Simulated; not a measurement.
# beta Ga2O3: the defect O vacancy (broken-bond start)

Computed with PBE, PAW (plane waves to 420 eV). Cell: 120 sites, 1×3×2 repeats of a cell of 20 atoms; final energies on a 2×2×2 shifted mesh. Sites at the start: the O(2) site; a neighbour pushed 0.95 Å away from the vacancy. Finite-size correction: monopole term and site-potential alignment. Dielectric constants: PBE linear response of the host. Host gap at this level: 2.01 eV. A cell of this size leaves errors of a few tenths of an eV. The semilocal functional narrows the gap, so deep levels can fall outside it. Spin–orbit coupling is left out. Each state is the lowest found from its start.

Formation energies E_f are given with the Fermi level at the valence-band maximum. Chemical conditions: Ga-rich (Δμ(O) = -3.04 eV; only phases computed here count, gases as isolated molecules at 0 K); O-rich (Δμ(O) = 0.00 eV; only phases computed here count, gases as isolated molecules at 0 K). Reference phases: O: O2 molecule in a box.

Charges with a result: +2, +1, 0. Others weren't obtained, and one of them could lie lower, also by skipping a charge.

```tsv
charge	moment (μB)	point group	largest move off a lattice site (Å)	image correction with alignment (eV)	E_f, Ga-rich (eV)	E_f, O-rich (eV)
+2	not spin-polarised	Cs	0.99	0.36	-2.23	0.80
+1*	1.0	Cs	0.21	–	–	–
0	not spin-polarised	Cs	0.33	0.01	1.22	4.26
```

* At this level the carrier isn't localised at the defect: at charge +1 electrons occupy the conduction band. Such a state is shallow or no state of the defect, and this cell gives it no level.

Point groups are those of the whole cell at tolerances of 0.03 and 0.1 Å ("near" where only the looser one holds); none is given for unsettled states.

Not the lowest form: the same atoms on another site or from another start ended lower, by 0.15 eV at charge +2; by 0.41 eV at charge 0.

Flagged in the runs: a host whose relaxation on this sampling wasn't shown to rest.
